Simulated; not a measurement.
Start of a relaxation of ZrS2 on ZrS2 (ZrS2 octahedral (1T); facing atoms over hollows or bridges):

```yaml
crystal:
  lattice:
    - [3.64892, 0.00000, 0.00000]
    - [-1.82446, 3.16006, 0.00000]
    - [0.00000, 0.00000, 26.90000]
  atoms:
    - { symbol: S, position: [0.66667, 0.33333, 0.33457] }
    - { symbol: Zr, position: [0.00000, 0.00000, 0.38848] }
    - { symbol: S, position: [0.33333, 0.66667, 0.44238] }
    - { symbol: S, position: [0.66667, 0.33333, 0.55762] }
    - { symbol: Zr, position: [0.33333, 0.66667, 0.61152] }
    - { symbol: S, position: [0.00000, 0.00000, 0.66543] }
```

Calculation: PBE+D3(BJ) (plane waves to 420 eV, PAW). Spin–orbit coupling is left out. Its k-point mesh 9×9×1, Fermi–Dirac width 0.01 eV. A dipole correction is on.

Held fixed: the whole cell; free forces relaxed under 0.012 eV/Å.

Task: What does it relax into, and how much energy is released?

Result: The energy falls by 0.009 eV, and the end has space group P3m1, which the start had and the run cannot lower; the largest move of an atom within the cell is 0.097 Å (S3).

```yaml
crystal:
  lattice:
    - [3.64892, 0.00000, 0.00000]
    - [-1.82446, 3.16006, 0.00000]
    - [0.00000, 0.00000, 26.90000]
  atoms:
    - { symbol: S, position: [0.66667, 0.33333, 0.33772] }
    - { symbol: Zr, position: [0.00000, 0.00000, 0.39192] }
    - { symbol: S, position: [0.33333, 0.66667, 0.44598] }
    - { symbol: S, position: [0.66667, 0.33333, 0.55403] }
    - { symbol: Zr, position: [0.33333, 0.66667, 0.60808] }
    - { symbol: S, position: [0.00000, 0.00000, 0.66227] }
```
